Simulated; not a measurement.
Data:

```xyz
5
Lattice="3.8426 0.0000 0.0000 0.0000 3.7992 0.0000 0.0000 0.0000 4.4859" Properties=species:S:1:pos:R:3 pbc="T T T"
Ti     1.9213     1.8996     2.1350
Pb     0.0000     0.0000     0.0946
O      1.9213     1.8996     3.8792
O      1.9213     0.0000     1.6600
O      0.0000     1.8996     1.6784
```

No spin polarisation.

The values are results of an electronic-structure code, r2SCAN, PAW, cutoff 500 eV, no spin-orbit coupling, earlier PAW set, not measurements. Settings: 9×9×8 k-points, 0.05 eV Fermi–Dirac smearing.

**Question.** Predict the stress, hole mass and band gap.

**Answer.** The stress (xx, yy, zz, yz, xz, xy; compression positive) comes out as (1.18, 2.58, 0.81, 0.00, 0.00, 0.00) GPa and the hole mass (principal values) is 0.33, 0.58, 0.99 mₑ (at the zone-boundary point (0, ½, 0), along y). The band gap comes out as 2.13 eV.

With Pb present, leaving out spin-orbit coupling can change the band edges. The cells carry an imposed strain or load. Masses are band curvatures over ±0.01 Å⁻¹ around the edge. Stability against distortions was not tested. The final runs are not spin-polarised. The cell was made from PbTiO$_{3}$ (space group P4mm, No. 99) by this change: uniaxial strain ε_yy = −1.13 %, with the other cell strains held at zero. The parent cell was relaxed with r2SCAN, which makes it clearly more elongated along c than the measured tetragonal phase.
